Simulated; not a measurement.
BeSe under a change: 1 layer

Take BeSe in the zinc blende structure (space group F-43m, No. 216; a = 5.178 Å) as the base. Axes: x, y, z lie along the cube axes.

Modification: a free-standing slab of 1 layer (2 atoms, 2 a layer) is cut normal to [110], with 15 Å of vacuum and the in-plane cell held at bulk.

Computed with PBE, no spin-orbit coupling. Settings: 9×7×1 k-points, 0.05 eV Fermi–Dirac smearing, for the changed cell.

```
quantity                          base      changed      shift
-----------------------------  -------  -----------  ---------
shortest interatomic distance  2.242 Å      1.999 Å   -0.243 Å
band gap                       2.67 eV      2.58 eV  -0.098 eV
gap character                        –  direct at U          –
```

Cost of the whole job for the changed cell (relaxation, final SCF and bands): around 40 core-seconds (rough).

No phonon test of stability was made. k-point labels follow each cell's own Brillouin zone.
